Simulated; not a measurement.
The starting structures come from a database of crystals and need not be the phases stable at ambient conditions.

Data:

```yaml
crystal:
  lattice:
    - [3.44382, 0.00000, 0.00000]
    - [-1.72191, 2.98244, 0.00000]
    - [1.72191, -0.99415, 2.81187]
  atoms:
    - { symbol: Be, position: [0.00000, 0.00000, 0.00000] }
    - { symbol: S, position: [0.75000, 0.25000, 0.75000] }
```

Space group of this cell: F-43m, zinc blende. The cell is taken as given.

All values below come from r2SCAN (plane waves, PAW).

The current runs along the normal of the first two printed vectors; no spin-orbit coupling. Scaled by the factor s: the length along the current (ions clamped). The meshes follow the cell: 12×12×12 and 12×12 across at s = 0.97, 10×10×10 and 12×12 across at s = 1.00, 10×10×10 and 12×12 across at s = 1.03.

```tsv
s	mean pressure (GPa)	slowest mid-gap decay constant κ (1/Å)
0.97	3.2	?
1.00	-0.1	0.257
1.03	-2.7	0.247
```

Question: Take the slope of the slowest mid-gap decay constant κ against ln s from the two given rows, extrapolate to s = 0.97, and say what the run there gives.

Answer: Slope = (0.247 − 0.257) / ln 1.03 = -0.338 1/Å. The line gives 0.257 + (-0.338) × ln 0.97 = 0.267 1/Å. The run gives 0.270 1/Å, 0.003 1/Å over the line, 26 % of the predicted step.
